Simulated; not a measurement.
Worked example: self-consistent single point of Li₃N (P6mm, 4 atoms in the cell) in the unnamed code.

Computed with PBE (plane waves, PAW; the unnamed code).

The change in words: 1 x 1 x 1 supercell, one Li atom moved by 0.02 angstrom along z. Reference geometry:
```
CELL_PARAMETERS angstrom
      1.81587    -3.14519     0.00000
      1.81587     3.14519     0.00000
      0.00000     0.00000     3.85065
ATOMIC_POSITIONS crystal
  Li 0.33333 0.66667 0.00000
  Li 0.66667 0.33333 0.00000
  Li 0.00000 0.00000 0.50000
  N  0.00000 0.00000 0.00000
```

Reference input (self-consistent single point, DFT, PBE, plane waves, default PAW files): basis.ecutwfc = 30.9 Ry; kpoints.mp_grid.grid = 8 8 7; hamiltonian.xc = pbe; hamiltonian.pseudopotentials = {kind: paw} (the program's default PAW files); scf.occupations.method = fermi_dirac; scf.occupations.width = 0.0007 Ry. This run's input differs from it in these lines:

```diff
@@ -9,3 +9,3 @@
     - { symbol: Li, position: [0.666667, 0.333333, 0.000000] }
-    - { symbol: Li, position: [0.000000, 0.000000, 0.500000] }
+    - { symbol: Li, position: [0.000000, 0.000000, 0.505194] }
     - { symbol: N, position: [0.000000, 0.000000, 0.000000] }
```

Log, with long lists cut:

```
SCF iter   1: F=—  HF=-999.585455 eV  |F-HF|=—  |Δ(HF+E_count)|=         —  Δρ=7.04e-4  dr2=1.22e-4  ethr=1.77e-3  ⟨swp⟩=4.7  Hψ=2316  notcnv=0
all-band conjugate gradients solve this SCF's bands
preconditioner: auto → none
SCF iter   2: F=—  HF=-999.585104 eV  |F-HF|=—  |Δ(HF+E_count)|=   3.51e-4  Δρ=6.03e-4  dr2=1.62e-4  ethr=8.72e-7  ⟨swp⟩=2.0  Hψ=1080  notcnv=0
SCF iter   3: F=—  HF=-999.585128 eV  |F-HF|=—  |Δ(HF+E_count)|=   2.32e-5  Δρ=2.54e-4  dr2=2.37e-5  ethr=8.72e-7  ⟨swp⟩=1.9  Hψ=549  notcnv=0
SCF iter   4: F=—  HF=-999.585005 eV  |F-HF|=—  |Δ(HF+E_count)|=   1.23e-4  Δρ=5.52e-5  dr2=1.23e-6  ethr=1.69e-7  ⟨swp⟩=2.0  Hψ=565  notcnv=0
iter 5 did not close the SCF: its close was put off for the readings that it lacked (scf_convergence_deferred on its scf_iter line)
SCF iter   5: F=-999.585005 eV  HF=-999.585005 eV  |F-HF|=4.39e-8  |Δ(HF+E_count)|=   2.26e-7  Δρ=1.14e-5  dr2=6.22e-8  ethr=8.78e-9  ⟨swp⟩=2.1  Hψ=563  notcnv=0
SCF iter   6: F=-999.585005 eV  HF=-999.585005 eV  |F-HF|=5.95e-9  |Δ(HF+E_count)|=   5.54e-9  Δρ=4.05e-6  dr2=7.78e-9  ethr=4.44e-10  ⟨swp⟩=1.9  Hψ=1254  notcnv=0
SCF 1 converged in 6 iterations: F = -999.585005 eV  dr2 = 7.78e-9
Free energy (F): -999.585005 eV
Internal energy: -999.585005 eV  (E = F + TS)
E sigma→0 (E₀):  -999.585005 eV
Fermi energy:    2.972645 eV
--- Forces (eV/Å), atoms counted from 1 ---
  atom   1  Li    -0.00000000    -0.00000000     0.02587131
  atom   2  Li     0.00000000     0.00000000     0.02587131
  atom   3  Li     0.00000000     0.00000000    -0.17613534
  atom   4  N     -0.00000000     0.00000000     0.12439840
--- Stress (GPa, compression-positive) ---
        0.135375       0.000000      -0.000000
        0.000000       0.135375       0.000000
       -0.000000       0.000000       0.585263
  P = ⅓ Tr σ = 0.2853 GPa (2.853 kbar)
  The stress holds the Pulay correction. Without it, at fixed plane waves, as pw.x and ABINIT print it: P = 0.0861 GPa
```

The run converged in 6 iterations. Against the reference run the free energy hardly moves (within 1 meV/atom), the pressure moves little (0.27 to 0.29 GPa), the largest force goes from 0.000 to 0.176 eV/Å and the gap on the mesh hardly changes (1.093 to 1.094 eV).

The starting cell has typed, rounded lattice constants, without a prior relaxation at this level. Its lattice was rescaled by up to half a per cent. For this run, on top of that: 1 x 1 x 1 supercell, one Li atom moved by 0.02 angstrom along z. The unnamed code's pressure includes its estimate of the finite-basis (Pulay) stress.

Keys are those of the unnamed code.
